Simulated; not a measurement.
Consider the following.

```xyz
2
Lattice="3.1394 0.0000 0.0000 1.5697 2.7188 0.0000 1.5697 -0.9063 2.5349" Properties=species:S:1:pos:R:3 pbc="T T T"
Al     0.0000     0.0000    -0.0036
N      3.1394     0.0000     1.9048
```

No spin polarisation.

Level of theory: PBE, PAW, 420 eV (without spin-orbit coupling). k-mesh 13×13×13 (Γ-centred); smearing 0.05 eV (Fermi–Dirac).

Task: Predict the smallest direct gap, electron mass and space group.

Result: 
```json
{
 "smallest_direct_gap": "3.80 eV",
 "electron_mass": "0.54 mₑ along k, 0.33 mₑ across (at X)",
 "space_group": "R3m (No. 160)"
}
```

The cells carry an imposed strain or load. Masses are band curvatures over ±0.01 Å⁻¹ around the edge. Along k means along the line from Γ to the band edge. Whether these cells are dynamically stable was not tested. The cell was made from AlN in the zinc blende structure (space group F-43m, No. 216) by this change: biaxial strain +0.83 %, plane normal [111], relaxed out of plane. This is not the structure that AlN has at room temperature and ambient pressure.
